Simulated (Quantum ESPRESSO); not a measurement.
## Input and output of a self-consistent single point for NaBr (Fm-3m, 2 atoms in the cell) (Quantum ESPRESSO)

Computed with PBE, PseudoDojo standard norm-conserving (PBE) pseudopotentials (plane waves; Quantum ESPRESSO 7.5).

Input:

```fortran
&control
   calculation = 'scf',
   prefix = 'scf',
   outdir = './work',
   pseudo_dir = './',
   tprnfor = .true.,
   tstress = .true.,
/
&system
   ibrav = 0,
   nat = 2,
   ntyp = 2,
   ecutwfc = 90,
   occupations = 'smearing',
   smearing = 'fermi-dirac',
   degauss = 0.00147,
/
&electrons
   conv_thr = 1.0e-11,
   mixing_beta = 0.7,
/
ATOMIC_SPECIES
Na    22.9898  Na.upf
Br    79.9040  Br.upf
CELL_PARAMETERS bohr
   0.0000000000     5.6126283196     5.6126283196
   5.6126283196     0.0000000000     5.6126283196
   5.6126283196     5.6126283196     0.0000000000
ATOMIC_POSITIONS crystal
Na    0.0000000000    0.0000000000    0.0000000000
Br    0.5000000000    0.5000000000    0.5000000000
K_POINTS automatic
7 7 7  0 0 0
```

The program printed (abridged):

```
     Message from routine setup:
     using ibrav=0 with symmetry is DISCOURAGED, use correct ibrav instead
     G-vector sticks info
     --------------------
     sticks:   dense  smooth     PW     G-vecs:    dense   smooth      PW
     Sum        1555    1555    439                40821    40821    6231

     bravais-lattice index     =            0
     lattice parameter (alat)  =       7.9375  a.u.
     unit-cell volume          =     353.6135 (a.u.)^3
     number of atoms/cell      =            2
     number of atomic types    =            2
     number of electrons       =        16.00
     number of Kohn-Sham states=           12
     kinetic-energy cutoff     =      90.0000  Ry
     charge density cutoff     =     360.0000  Ry
     scf convergence threshold =      1.0E-11
     mixing beta               =       0.7000
     number of iterations used =            8  plain     mixing
     Exchange-correlation= PBE
                           (   1   4   3   4   0   0   0)

     crystal axes: (cart. coord. in units of alat)
               a(1) = (   0.000000   0.707107   0.707107 )
               a(2) = (   0.707107   0.000000   0.707107 )
               a(3) = (   0.707107   0.707107   0.000000 )

     reciprocal axes: (cart. coord. in units 2 pi/alat)
               b(1) = ( -0.707107  0.707107  0.707107 )
               b(2) = (  0.707107 -0.707107  0.707107 )
               b(3) = (  0.707107  0.707107 -0.707107 )

     ./Na.upf
     Pseudo is Norm-conserving, Zval =  9.0
     Using radial grid of 1992 points,  4 beta functions with:

     ./Br.upf
     Pseudo is Norm-conserving + core correction, Zval =  7.0
     Using radial grid of 1098 points,  6 beta functions with:

     atomic species   valence    mass     pseudopotential
     Na                9.00    22.98980     Na( 1.00)
     Br                7.00    79.90400     Br( 1.00)

     48 Sym. Ops., with inversion, found

   Cartesian axes

     site n.     atom                  positions (alat units)
         1        Na     tau(   1) = (   0.0000000   0.0000000   0.0000000  )
         2        Br     tau(   2) = (   0.7071068   0.7071068   0.7071068  )

     number of k points=    20  Fermi-Dirac smearing, width (Ry)=  0.0015
                       cart. coord. in units 2pi/alat
        k(    1) = (   0.0000000   0.0000000   0.0000000), wk =   0.0058309
        k(    2) = (   0.1010153   0.1010153  -0.1010153), wk =   0.0466472
        k(    3) = (   0.2020305   0.2020305  -0.2020305), wk =   0.0466472
   [... 17 lines left out ...]

     Dense  grid:    40821 G-vectors     FFT dimensions: (  48,  48,  48)

     Initial potential from superposition of free atoms

     starting charge      15.9937, renormalised to      16.0000

     Self-consistent Calculation

     iteration #  1     ecut=    90.00 Ry     beta= 0.70
     Davidson diagonalization with overlap
     ethr =  1.00E-02,  avg # of iterations =  5.5

     Threshold (ethr) on eigenvalues was too large:
     Diagonalizing with lowered threshold

     Davidson diagonalization with overlap
     ethr =  2.02E-04,  avg # of iterations =  2.3

     total energy              =    -123.11848547 Ry
     estimated scf accuracy    <       0.03170005 Ry

     iteration #  2     ecut=    90.00 Ry     beta= 0.70
     Davidson diagonalization with overlap
     ethr =  1.98E-04,  avg # of iterations =  2.2

     total energy              =    -123.12607030 Ry
     estimated scf accuracy    <       0.00402549 Ry

     iteration #  3     ecut=    90.00 Ry     beta= 0.70
     Davidson diagonalization with overlap
     ethr =  2.52E-05,  avg # of iterations =  2.2

     total energy              =    -123.12686785 Ry
     estimated scf accuracy    <       0.00014604 Ry

   [... 4 blocks of this kind left out ...]

     iteration #  8     ecut=    90.00 Ry     beta= 0.70
     Davidson diagonalization with overlap
     ethr =  1.00E-11,  avg # of iterations =  2.0

     total energy              =    -123.12688834 Ry
     estimated scf accuracy    <          1.3E-11 Ry

     iteration #  9     ecut=    90.00 Ry     beta= 0.70
     Davidson diagonalization with overlap
     ethr =  1.00E-13,  avg # of iterations =  2.3

     End of self-consistent calculation

          k = 0.0000 0.0000 0.0000 (  5029 PWs)   bands (ev):

   -48.1052 -20.0304 -20.0304 -20.0304 -11.3047   1.5327   1.5327   1.5327
     5.7377  11.4049  11.4049  11.4049

          k = 0.1010 0.1010-0.1010 (  5065 PWs)   bands (ev):

   -48.1051 -20.0335 -20.0306 -20.0306 -11.2523   0.9895   1.4764   1.4764
     6.4199  10.8092  11.6212  11.6212

   [... 18 blocks of this kind left out ...]

     the Fermi energy is     2.9564 ev

!    total energy              =    -123.12688834 Ry
     estimated scf accuracy    <          1.2E-13 Ry
     smearing contrib. (-TS)   =       0.00000000 Ry
     internal energy E=F+TS    =    -123.12688834 Ry

     The total energy is F=E-TS. E is the sum of the following terms:
     one-electron contribution =     -75.19806801 Ry
     hartree contribution      =      41.62146778 Ry
     xc contribution           =     -24.22096544 Ry
     ewald contribution        =     -65.32932268 Ry

     convergence has been achieved in   9 iterations

     Forces acting on atoms (cartesian axes, Ry/au):

     atom    1 type  1   force =     0.00000000    0.00000000    0.00000000
     atom    2 type  2   force =     0.00000000    0.00000000    0.00000000

     Total force =     0.000000     Total SCF correction =     0.000000

          total   stress  (Ry/bohr**3)                   (kbar)     P=       10.50
   0.00007137   0.00000000   0.00000000           10.50        0.00        0.00
   0.00000000   0.00007137   0.00000000            0.00       10.50        0.00
   0.00000000   0.00000000   0.00007137            0.00        0.00       10.50

   JOB DONE.
```

The run converged in 9 iterations.

The starting cell has typed, rounded lattice constants, without a prior relaxation at this level. Its lattice was rescaled by up to half a per cent.
